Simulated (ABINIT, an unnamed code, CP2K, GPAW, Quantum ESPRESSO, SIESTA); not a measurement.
One structure in several programs: SiS2 (Ibam, 6 atoms in the cell)

Self-consistent single point.

```
SiS2
1.0
   -2.94023     5.02241     2.83761
    2.94023    -5.02241     2.83761
    2.94023     5.02241    -2.83761
Si S
2 4
Direct
  0.75000   0.75000   0.00000
  0.25000   0.25000   0.00000
  0.88475   0.79856   0.68331
  0.11525   0.20144   0.31669
  0.61525   0.29856   0.91381
  0.38475   0.70144   0.08619
```

Shared settings, as the unnamed code writes them: kpoints.mp_grid.grid = 6 6 6; scf.occupations.method = fermi_dirac; scf.occupations.width = 0.02 eV. Potentials and cutoffs stand in the table.

```csv
code,model,pressure (GPa),largest force (eV/Å),gap on the mesh (eV),cutoff
CP2K,"PBEsol, GPW, DZVP-MOLOPT-SR-GTH basis, GTH-PBE potentials (GTH_POTENTIALS)",-3.17,0.718,2.686,grid 400 Ry
ABINIT,"PBEsol, norm-conserving pseudopotentials (PseudoDojo nc-sr-04 PBEsol standard)",-3.38,0.808,2.737,52 Ry
GPAW,"PBEsol, GPAW PAW datasets PBEsol (made by gpaw-setup)",-3.13,0.735,2.743,600 eV
Quantum ESPRESSO,"PBEsol, PseudoDojo standard norm-conserving (PBESOL) pseudopotentials",-3.38,0.808,2.737,55 Ry
SIESTA,"GGA PBEsol, numerical atomic orbitals DZP, PseudoDojo PBEsol standard norm-conserving potentials (rewritten from UPF to PSML)",-2.65,0.438,2.772,grid 400 Ry
unnamed code,"PBEsol, default PAW files made with PBE",-3.35,0.805,2.745,420 eV
```

Gaps are read on the mesh.

The spread over the programs that give each value: pressure within 0.73 GPa; largest force within 0.370 eV/Å; gap on the mesh within 0.086 eV.

CP2K and SIESTA use small atom-centred bases, whose incompleteness enters pressures, forces and empty levels differently from a plane-wave cutoff. The unnamed code's pressure is given at a fixed set of plane waves, as the other plane-wave codes print theirs. SIESTA's largest force (0.438 eV/Å) lies well below those of the plane-wave programs (0.735 to 0.808 eV/Å).

The starting cell comes from a database of computed structures (which also holds hypothetical and non-ambient phases and stackings), without a prior relaxation at this level. Its lattice was rescaled by a random factor within 2.5 % of one.

Keys are those of the unnamed code.
